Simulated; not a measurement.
Unnamed-code run on the (110) slab of PbI2 (cut from a parent of space group no. 164; 15 atoms in the cell): self-consistent single point.

Method: PBE, PAW files (plane waves; the unnamed code).

```
CELL_PARAMETERS angstrom
      7.36588     0.00000     0.00000
      0.00000     8.10925     0.00000
      0.00000     0.00000    21.22540
ATOMIC_POSITIONS crystal
  Pb 0.00000 0.75000 0.28268
  Pb 0.00000 0.25000 0.39134
  Pb 0.00000 0.75000 0.50000
  Pb 0.00000 0.25000 0.60866
  Pb 0.00000 0.75000 0.71732
  I  0.25905 0.41667 0.28268
  I  0.74095 0.08333 0.28268
  I  0.25905 0.91667 0.39134
  I  0.74095 0.58333 0.39134
  I  0.25905 0.41667 0.50000
  I  0.74095 0.08333 0.50000
  I  0.25905 0.91667 0.60866
  I  0.74095 0.58333 0.60866
  I  0.25905 0.41667 0.71732
  I  0.74095 0.08333 0.71732
```

Reference input (self-consistent single point, DFT, PBE, plane waves, PAW files): basis.ecutwfc = 420 eV; kpoints.mp_grid.grid = 3 3 1; hamiltonian.xc = pbe; hamiltonian.pseudopotentials = {kind: paw} (the program's default PAW files); scf.occupations.method = cold; scf.occupations.width = 0.1 eV. This run's input differs from it in these lines:

Unnamed-code input:
```diff
@@ -23,3 +23,3 @@
 basis:
-  ecutwfc: 420.0
+  ecutwfc: 210.0
 kpoints:
```

Log, with long lists cut:

```
SCF iter   1: F=—  HF=-134639.068140 eV  |F-HF|=—  |Δ(HF+E_count)|=         —  Δρ=2.25e-2  dr2=9.55e0  ethr=3.10e-3  ⟨swp⟩=9.8  Hψ=3223  notcnv=0  defer=1
all-band conjugate gradients solve this SCF's bands
preconditioner: auto → Resta (q_TF=auto, 2.067 Å⁻¹)
SCF iter   2: F=—  HF=-134635.392686 eV  |F-HF|=—  |Δ(HF+E_count)|=    3.68e0  S|Δr|=    0.00e0  Δρ=8.84e-3  dr2=8.30e-1  ethr=3.10e-3  ⟨swp⟩=3.0  Hψ=1220  notcnv=0  defer=100
   [... lines left out ...]
SCF iter   7: F=—  HF=-134635.321202 eV  |F-HF|=—  |Δ(HF+E_count)|=   2.22e-4  S|Δr|=    0.00e0  Δρ=2.62e-5  dr2=1.20e-5  ethr=5.73e-8  ⟨swp⟩=2.0  Hψ=1070  notcnv=0  defer=100
SCF iter   8: F=—  HF=-134635.320690 eV  |F-HF|=—  |Δ(HF+E_count)|=   5.12e-4  S|Δr|=    0.00e0  Δρ=6.34e-6  dr2=9.29e-7  ethr=5.00e-9  ⟨swp⟩=2.0  Hψ=1014  notcnv=0  defer=100
SCF iter   9: F=-134635.320693 eV  HF=-134635.320693 eV  |F-HF|=5.11e-7  |Δ(HF+E_count)|=   2.68e-6  S|Δr|=    0.00e0  Δρ=2.23e-6  dr2=8.09e-8  ethr=4.17e-11  ⟨swp⟩=15.8  Hψ=3928  notcnv=0
SCF 1 converged in 9 iterations: F = -134635.320693 eV  dr2 = 8.09e-8
Stability not checked (fill_not_monotonic)
Free energy (F): -134635.320693 eV
Internal energy: -134635.320693 eV  (E = F + TS)
E sigma→0 (E₀):  -134635.320693 eV
Fermi energy:    0.773094 eV
--- Forces (eV/Å), atoms counted from 1 ---
  atom   1  Pb     0.00000000     0.00000000     0.61738160
  atom   2  Pb     0.00000000    -0.00000000    -0.45236407
  atom   3  Pb     0.00000000    -0.00000000     0.00000000
  atom   4  Pb     0.00000000     0.00000000     0.45236407
  atom   5  Pb     0.00000000    -0.00000000    -0.61738160
   [... lines left out ...]
  atom  15  I      0.24701366    -0.22971562    -0.02156954
--- Stress (GPa, compression-positive) ---
       -0.179930       0.067800       0.000000
        0.067800      -0.283398      -0.000000
        0.000000      -0.000000      -0.135595
  P = ⅓ Tr σ = -0.1996 GPa (-1.996 kbar)
  The stress holds the Pulay correction. Without it, at fixed plane waves, as pw.x and ABINIT print it: P = -34.8381 GPa
```

The run converged in 9 iterations. Against the reference run the free energy goes up by 3.16 eV/atom, the largest force goes from 0.790 to 0.617 eV/Å and the gap on the mesh goes from 2.203 to 2.259 eV.

The starting cell comes from a database of computed structures (which also holds hypothetical and non-ambient phases and stackings), without a prior relaxation at this level. The slab is cut from that crystal, and its faces are unrelaxed. Its lattice was rescaled in the plane by a random factor within 2.5 % of one. Spin-orbit coupling is off. Spin polarisation is off, though cut faces can carry moments; a gap of a slab can lie between surface states. The cutoff lies below the one recommended for these files.
